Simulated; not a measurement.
Given:

```
BP
1.0
   -0.01580     2.24643     2.24643
    2.24643    -0.01580     2.24643
    2.24643     2.24643    -0.01580
B P
1 1
Direct
  0.99966   0.99966   0.99966
  0.25034   0.25034   0.25034
```

Computed with r2SCAN with spin-orbit coupling, rigid bands (plane waves, PAW). Condition of this run: uniaxial stress along [111] of 4 GPa (compression positive) (the target of the relaxation). How the cell was made: cell and atoms relaxed with PBEsol, then loaded as said.

**Question.** Predict the hole conductivity mass (n e² τ/σ) of dilute holes at 300 K, with σ averaged over directions.

**Answer.** 0.34 mₑ. The load makes this strongly directional: holes are much lighter along [111] than across it.

**Question.** What conductivity effective mass do dilute electrons have at 300 K, again with σ averaged over directions?

**Answer.** 0.33 mₑ.

**Question.** And the band gap?

**Answer.** 1.31 eV at this level; semilocal functionals usually fall short of the measured gap.

Rigid bands, one relaxation time for all states, no polarons. Geometry: cell and atoms relaxed with PBEsol.
